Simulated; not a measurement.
Base system: BN in the zinc blende structure (space group F-43m, No. 216).

```
CELL_PARAMETERS angstrom
      0.00000     1.81234     1.81234
      1.81234     0.00000     1.81234
      1.81234     1.81234     0.00000
ATOMIC_POSITIONS crystal
  B  0.00000 0.00000 0.00000
  N  0.25000 0.25000 0.25000
```

Cartesian axes are those of the cell as printed.

Method: plane-wave PAW DFT at the PBE level (unnamed code 420 eV), without spin-orbit coupling.

For the base:

- Valley order = X along ⟨100⟩ 4.46 eV

It is then changed as follows: biaxial strain +2.50 %, plane normal [001], relaxed out of plane (Cartesian); in-plane vectors clamped, the third vector and the atoms free.

Q: Predict the new ratio −ε⊥/ε∥ and valley order.

A: The ratio −ε⊥/ε∥ is 0.44; the valley order (the lowest conduction-band minima on the path, energy above the VBM, named in the base's zone) becomes X along [001] 3.83 eV; X along [100] 4.41 eV (base: X along ⟨100⟩ 4.46 eV).

The levels and masses belong to the bands next to the band gap. No phonon test of stability was made.
